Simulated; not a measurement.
The reference is GaSe in the beta-GaS type structure (space group P6_3/mmc, No. 194; a = 3.705 Å, c = 15.508 Å; layered, stacked along the Cartesian z axis).

Method: PBEsol-D3(BJ), spin-orbit coupling left out, earlier PAW set.

For the base:

The band gap is 0.82 eV and the volume per atom is 23.04 Å³.

Modification: full substitution Ga → Ge, then cell and atoms are relaxed.

Tabulated Pauling electronegativity and covalent radius: Ga 1.81, 1.22 Å; Ge 2.01, 1.20 Å.

Q: Estimate the effect on the band gap and volume per atom.

A: The band gap becomes zero (base: 0.82 eV); the volume per atom rises by 3.19 Å³, from 23.04 Å³ to 26.23 Å³.

No phonon test of stability was made. As relaxed here, GeSe is a hypothetical phase, not in the database extracts checked. All final runs are without spin polarisation. GeSe changed shape or symmetry markedly on relaxing and may have left the parent's structure type. Gaps under 0.05 eV, about the width of the smearing, are given as zero. A zero or small gap of GeSe can be the functional's error rather than a property of the material.
